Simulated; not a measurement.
Consider KI in the rock salt structure (space group Fm-3m, No. 225; a = 7.182 Å).

Method: PBE, without spin-orbit coupling.

Before the change:

Electron mass: 0.34 mₑ (at Γ)
Density: 2.98 g/cm³
Gap character: direct at Γ
Band gap: 3.86 eV

It is then changed as follows: cell and atoms relaxed at a pressure of 3 GPa.

Question: What does the calculation give for the electron mass, density, gap character and band gap after the change?

Answer: The electron mass changes from 0.34 mₑ (at Γ) to 0.31 mₑ (at Γ); the density grows by 0.597 g/cm³, from 2.98 g/cm³ to 3.57 g/cm³; the gap character is still direct at Γ; the band gap goes up by 0.45 eV to 4.31 eV.

With I present, leaving out spin-orbit coupling can change the band edges. Load acts through the strain it causes; cell and atoms are relaxed under it. Masses are band curvatures over ±0.01 Å⁻¹ around the edge. The relaxation keeps the rock salt structure, though real KI has already gone over to the CsCl structure at 3 GPa, so the values after the change are for a metastable phase. No phonon test of stability was made.
